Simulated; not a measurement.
# Effective masses and thermopower of InP under load (space group P6_3mc)

Here is the system:

```yaml
crystal:
  lattice:
    - [4.19438, 0.00000, 0.00000]
    - [-2.09719, 3.63244, 0.00000]
    - [0.00000, 0.00000, 6.88155]
  atoms:
    - { symbol: In, position: [0.33333, 0.66667, 0.00011] }
    - { symbol: In, position: [0.66667, 0.33333, 0.50011] }
    - { symbol: P, position: [0.33333, 0.66667, 0.37489] }
    - { symbol: P, position: [0.66667, 0.33333, 0.87489] }
```

Level of theory: r2SCAN with spin-orbit coupling, rigid bands (plane waves, PAW). Condition of this run: hydrostatic pressure of -2 GPa (compression positive) (the target of the relaxation). Cell: cell and atoms relaxed with PBEsol, then loaded as said.

band gap: 0.97 eV
electron conductivity mass (300 K, dilute): 0.089 (x), 0.089 (y), 0.075 (z) mₑ
hole conductivity mass (300 K, dilute): 0.71 (x), 0.71 (y), 1.06 (z) mₑ
effective density of states N_c (300 K): 5.6e17 cm⁻³
effective density of states N_v (300 K): 1.7e19 cm⁻³
density-of-states mass, electrons: 0.079 mₑ
density-of-states mass, holes: 0.76 mₑ
Seebeck coefficient, n-type 1e19 cm⁻³, 300 K: -56 μV/K
Seebeck coefficient, p-type 1e19 cm⁻³, 300 K: 302 μV/K
best p-type power factor at 300 K for τ = 10 fs (best axis; densities from 1e16 to 1e21 cm⁻³ tried, whether or not they can be reached): 7.7 μW/(cm·K²) at 3e20 cm⁻³

Rigid bands; masses and Seebeck coefficients take one relaxation time τ for all states and one kind of carrier; polarons and phonon drag are left out. Geometry: cell and atoms relaxed with PBEsol.

InP under load (space group P6_3mc) is not the form stable at room temperature and pressure; it is a metastable, high-pressure, high- or low-temperature or hypothetical form.
